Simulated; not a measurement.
**SnSe2 with two functionals, uniaxial stress, 1 GPa tension along x**

The parent structure is SnSe₂ in the CdI2 type structure (space group P-3m1, No. 164; a = 3.8403 Å, c = 6.0040 Å; layered, stacked along the Cartesian z axis). Axes: x lies along a and z along c of the hexagonal cell.

(Cell as relaxed with PBE-D3(BJ).)

Levels (PAW, earlier PAW set): PBE-D3(BJ) (420 eV, no SOC); PBEsol-D3(BJ) (420 eV, without spin-orbit coupling).

Each level relaxes its own structure.

```tsv
base	PBE-D3(BJ)	PBEsol-D3(BJ)
volume per atom	25.56 Å³	23.86 Å³
lattice parameter a	3.840 Å	3.794 Å
band gap	0.36 eV	zero
```

The change: uniaxial stress, 1 GPa tension along x; all other stress components relax to zero.

```
quantity                       PBE-D3(BJ)  PBEsol-D3(BJ)
-----------------------------  ----------  -------------
band gap                          0.25 eV           zero
shortest interatomic distance     2.725 Å        2.701 Å
```

They disagree on the band gap; PBE-D3(BJ)'s shortest interatomic distance lies 0.0246 Å above PBEsol-D3(BJ)'s (0.9 %). Neither level is exact; PBEsol-D3(BJ) is the comparison here, not a measurement.

The mesh was chosen for an insulator and is coarse for the gapless case. Load acts through the strain it causes; cell and atoms are relaxed under it. Beyond what the load breaks, stability against distortions was not tested. All final runs are without spin polarisation. Gaps under 0.05 eV, about the width of the smearing, are given as zero. A zero or small gap of SnSe2 under uniaxial stress, 1 GPa tension along x and SnSe2 can be the functional's error rather than a property of the material.
